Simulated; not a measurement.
Consider a (0001) superlattice of 1 layers of MgO and 3 of ZnO (both in the wurtzite type), in-plane lattice that of GaN; the cell holds Mg1O4Zn3 (MgO held in this type, which need not be the stable form).

Calculation: PBE (plane waves to 420 eV, PAW). Scalar-relativistic, without spin–orbit coupling; PBE gaps are too small against experiment. Its k-point mesh 9×9×3, Fermi–Dirac width 0.01 eV.

**Question.** Predict its period and gap.

**Answer.** The period comes out as 10.71 Å. The in-plane lattice vector comes out as 3.218 Å, the strain of bulk ZnO held on this lattice, in plane and along the normal comes out as -1.87 %, then +1.69 % and the PBE gap of the superlattice over the mesh and listed points off it is 1.14 eV.
